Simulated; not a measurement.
# Surface energies

Each row is the mean of a relaxed slab's two faces; brackets name the reservoirs of atoms in excess. Values in J/m².

Computed with an electronic-structure code (plane waves, PAW), its PAW set soft_1, cutoff 420 eV, 500 eV for r2SCAN. The structures are at rest with PBE, within the held lattices; other levels are single points on them. Neutral cells; Fermi-Dirac smearing of at most 0.10 eV in the solids, energies taken to zero width. The lattices are those relaxed with PBE, so at other levels the solids can be strained, which adds to the spread. Larger cells are relaxed from a start prepared with the learned potential CHGNet, on a coarser mesh till forces fall under 0.03 eV/Å, which some starts already meet. A dispersion term (D3(BJ), or D4 for r2SCAN) was computed beside these levels and is taken off wherever the name lacks it. Space groups of crystals are read within 0.01 Å. Nuclei at rest; no vibrational terms. Cells are local rest points, mostly with their start's symmetry. The runs are scalar-relativistic, without spin-orbit coupling. Values are for these cell sizes. For some rows a cell is symmetric and got no random move, so less symmetric positions weren't tried.

| system | PBE | r2SCAN | RPBE |
|---|---|---|---|
| Mo(110), 5 atoms on 7 Å² | 2.81 | 3.02 | 2.64 |
| W(111), 21 atoms on 18 Å² | 3.54 | 3.84 | 3.38 |
| Mo(110), 9 atoms on 7 Å² | 2.82 | 3.03 | 2.64 |
| W(100) with K, 29 atoms on 41 Å² (K (bcc)) | 3.81 | 4.15 | (withheld) |
| Mo(100), 9 atoms on 10 Å² | 3.25 | 3.52 | 3.05 |
| LaB6(100), 116 atoms on 69 Å², both faces end B/La (La (P6₃/mmc)) | 0.78 | 0.82 | 0.66 |
| Cu(100), 48 atoms on 26 Å² | 1.50 | 1.77 | 1.27 |
| W(110), 6 atoms on 7 Å² | 3.26 | 3.54 | (withheld) |
| Be(0001), 8 atoms on 4 Å² | 1.79 | 1.85 | 1.61 |
| W(110), 9 atoms on 7 Å² | 3.27 | 3.55 | (withheld) |

### Question
Some entries are withheld; supply them.

### Answer

- W(100) with K, 29 atoms on 41 Å² (K (bcc)), RPBE: 3.66
- W(110), 6 atoms on 7 Å², RPBE: 3.08
- W(110), 9 atoms on 7 Å², RPBE: 3.09

The program is an electronic-structure code.
